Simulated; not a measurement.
## Cohesive energy of rock-salt LaN at several levels of theory

No measured value is used here.

```tsv
level (code)	value (eV/atom)	cell (Å³/atom)
LDA	7.01	17.73
PBE	6.03	18.73
PBEsol	6.46	18.10
PBE-D3(BJ)	6.36	18.28
r²SCAN	5.89	18.66
```

Free atoms are spin-polarised, in the lowest state found; at levels without +SOC their spin–orbit coupling is left out.  Density-functional levels without +SOC have no spin–orbit coupling, which shifts binding energies of heavy elements. LDA, PBE, PBEsol, PBE-D3(BJ), r²SCAN: the free atom's electronic state is in doubt. Each level is taken at its own relaxed cell. Cutoffs differ between the levels. The program's density-functional and Hartree–Fock values are scalar-relativistic unless marked +SOC, with PAW data made under PBE.

The program is an electronic-structure code.
